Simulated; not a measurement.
Consider BeTe in the zinc blende structure (space group F-43m, No. 216; a = 5.604 Å). Axes: x, y, z lie along the cube axes.

Computed with PBEsol, PAW, 420 eV (no spin-orbit coupling).

Strains are applied to the cell and any free atomic positions relax.

One change was made to it. Results:

The band gap shrinks by 0.13 eV, from 1.84 eV to 1.71 eV; the shortest interatomic distance drops by 0.9 pm, from 242.7 pm to 241.8 pm.

**Question.** What was done to the base?
A. tensor shear ε_xy = +1.43 %
B. tensor shear ε_xy = +0.29 %
C. tensor shear ε_xy = +1.71 %
D. tensor shear ε_xy = +1.14 %
E. tensor shear ε_xy = +0.57 %

**Answer.** D, tensor shear ε_xy = +1.14 %. For comparison, the band gap in the other runs: tensor shear ε_xy = +1.43 % gives 1.67 eV; tensor shear ε_xy = +0.29 % gives 1.81 eV; tensor shear ε_xy = +1.71 % gives 1.62 eV; tensor shear ε_xy = +0.57 % gives 1.78 eV.

Spin-orbit coupling, missing from the scalar runs, can matter with Te. No phonon test of stability was made.
